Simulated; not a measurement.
Consider this model of amorphous Si₂₄O₃₀C₈N₆H₆.

```
C4H3N3O15Si12
1.0
   10.19775     0.07950    -0.23095
    0.07921     9.92209    -0.38787
   -0.23133    -0.38851    10.01825
Si O C N H
24 30 8 6 6
Direct
  0.29697   0.92920   0.48561
  0.78141   0.02936   0.14976
  0.50156   0.35190   0.79860
  0.64426   0.26640   0.34997
  0.70816   0.81079   0.05800
  0.81935   0.00905   0.91085
  0.20731   0.48206   0.96093
  0.63868   0.14145   0.56082
  0.23644   0.50762   0.21129
  0.49660   0.38610   0.53270
  0.18803   0.40730   0.49557
  0.47191   0.29477   0.08911
  0.94690   0.40079   0.84093
  0.15518   0.12377   0.42872
  0.33675   0.74713   0.89583
  0.98766   0.57172   0.61575
  0.02894   0.89021   0.27725
  0.85604   0.35564   0.10959
  0.04364   0.80122   0.83099
  0.26782   0.13203   0.14326
  0.46642   0.74503   0.63673
  0.92070   0.41509   0.40481
  0.96676   0.63693   0.07669
  0.87779   0.11070   0.60164
  0.93257   0.00673   0.22880
  0.89997   0.50223   0.72718
  0.77217   0.35658   0.40977
  0.42532   0.13655   0.10941
  0.55284   0.31140   0.95004
  0.80602   0.68527   0.09216
  0.44641   0.64101   0.35981
  0.14431   0.52083   0.61252
  0.72997   0.86624   0.90581
  0.00297   0.73286   0.67704
  0.33734   0.35207   0.50558
  0.92196   0.45338   0.24392
  0.44907   0.78369   0.79709
  0.70077   0.12740   0.25690
  0.90035   0.47159   0.99683
  0.99392   0.69777   0.93283
  0.32047   0.79400   0.56765
  0.01070   0.74006   0.22264
  0.20462   0.26037   0.06727
  0.17255   0.47508   0.35116
  0.20255   0.82953   0.85823
  0.54159   0.51815   0.77221
  0.97677   0.25463   0.59616
  0.57797   0.85066   0.59491
  0.55946   0.74397   0.07340
  0.29661   0.58656   0.88544
  0.25405   0.08113   0.55862
  0.56553   0.34211   0.22131
  0.10783   0.39750   0.85306
  0.23986   0.16689   0.30180
  0.37349   0.64014   0.25928
  0.57639   0.95492   0.50161
  0.45489   0.95240   0.40413
  0.04677   0.27649   0.47700
  0.42763   0.76297   0.06744
  0.49849   0.55041   0.64669
  0.30247   0.37399   0.08143
  0.83121   0.14582   0.78437
  0.97992   0.95563   0.88152
  0.86866   0.25417   0.85860
  0.12179   0.55482   0.09336
  0.55415   0.27119   0.65345
  0.35630   0.73512   0.16476
  0.14701   0.94238   0.38409
  0.04001   0.03355   0.86633
  0.46844   0.87003   0.32678
  0.35676   0.34600   0.79607
  0.20827   0.00265   0.09167
  0.66211   0.93070   0.44008
  0.45036   0.04642   0.35377
```

Methods: PBE, scalar-relativistic without spin-orbit coupling; r2SCAN, scalar-relativistic without spin-orbit coupling; HSE06, scalar-relativistic without spin-orbit coupling. Neutral PBE cell, which sets geometry, pressure and energy: sampling: a 2×2×2 Γ-centred mesh; Fermi-Dirac width 0.01 eV; collinear spin, started from moments on atoms. In the spin-polarised cell the level spacing at the Fermi energy can part levels of unlike spin. Exact exchange is cut at the faces of this 10 Å cell, which leaves hybrid gaps a finite-size error.

Preparation: random packing, a CHGNet melt and quench, and a DFT relaxation. O and N atoms were pushed apart under 1.9 Å during the dynamics, to hinder bonds among them. The hot cell started wider than the set density and was brought back towards it in steps. It is the lowest in DFT energy of 2 quenches. It is a model cell: composition and starting density were chosen by hand, and all elements were melted together. No dispersion term was used. Its density started from a set value of 2.20 and ended at 2.20 g/cm³. Cooling (nominally 710 K/ps over its main leg) ran many orders faster than in experiment, which tends to leave more defects and strain. A cell of this size samples the disorder only roughly. The volume was held where the preparation left it and the shape relaxed.

Give the pressure and the spacing of the highest filled and lowest empty levels.


The pressure on a 2×2×2 Γ-centred mesh comes out as -0.53 GPa. The largest force and stress component on that mesh (the relaxation ran on the zone centre alone) is 0.13 eV/Å and 0.6 GPa and the level spacing at the Fermi energy on a 2×2×2 Γ-centred mesh (PBE) is 0.46 eV. The level spacing at the Fermi energy at the zone centre (PBE) is 0.51 eV and the level spacing at the Fermi energy at the zone centre (r2SCAN) is 0.76 eV. The level spacing at the Fermi energy at the zone centre (HSE06) comes out as 1.24 eV. The distance between the nearest levels spread over more than a fifth of the atoms or a third of the atoms of their main element (six at least) (PBE, zone centre) is 0.51 eV and the net moment is 0.00 μB (unpaired spins of both signs, a broken-symmetry state).

At PBE and the zone centre, how localised are the states just below and above the Fermi level (participation number: the atoms over which a state spreads)?

The highest filled state is spread over 11.0 atoms' worth, largest on Si24, with weights by element (charge in smoothed Voronoi cells) Si 0.50, N 0.18, C 0.15. The lowest empty state is spread over 10.2 atoms' worth, largest on C60, with weights by element (charge in smoothed Voronoi cells) Si 0.46, C 0.26, O 0.20.

Neighbours within Si-Si 2.60 Å, Si-O 2.02 Å, Si-C 2.19 Å, Si-N 2.04 Å, Si-H 1.70 Å, O-O 1.58 Å, O-C 1.70 Å, O-N 1.64 Å, O-H 1.16 Å, C-C 1.78 Å, C-N 1.62 Å, C-H 1.32 Å, N-N 1.70 Å, N-H 1.26 Å, H-H 0.90 Å count as bonded. Two cations that share two anions don't count as bonded, nor two that share one unless they lie closer than Si-Si 2.38 Å, Si-C 2.00 Å, C-C 1.63 Å.

Added carriers, by the program with PBE, scalar-relativistic without spin-orbit coupling on the zone centre alone. Charged cells keep the cell fixed and stand in a uniform background, with no image correction, at a width of 0.01 eV; where the count is odd the moment is locked at 1 μB, unless the neutral cell bore moments. Each starts from the undistorted neutral geometry alone. PBE's self-interaction favours spread-out carriers, so it can miss traps that a hybrid finds.

What happens at PBE when the cell takes an extra electron and the atoms relax?

Relaxation lowers the charged cell by 0.30 eV. The largest moves are O35 0.10 Å, C60 0.10 Å, H71 0.09 Å, O46 0.08 Å. The neutral cell had unpaired spins already, so no single level is told as the carrier's. No bond crosses its cut-off with a change of over 0.15 Å. Made neutral again at that geometry, the cell lies +0.26 eV from the neutral start.

What happens at PBE when the cell takes a hole and the atoms relax?

Relaxation lowers the charged cell by 0.31 eV. The largest moves are Si24 0.22 Å, H74 0.19 Å, Si8 0.17 Å, H70 0.16 Å. The neutral cell had unpaired spins already, so no single level is told as the carrier's. No bond crosses its cut-off with a change of over 0.15 Å. Made neutral again at that geometry, the cell lies +0.31 eV from the neutral start.

A PBE run started with 1 μB on atoms that lack a bond or may hold spare charge kept moments and lay lower, so the cell was relaxed again with them.
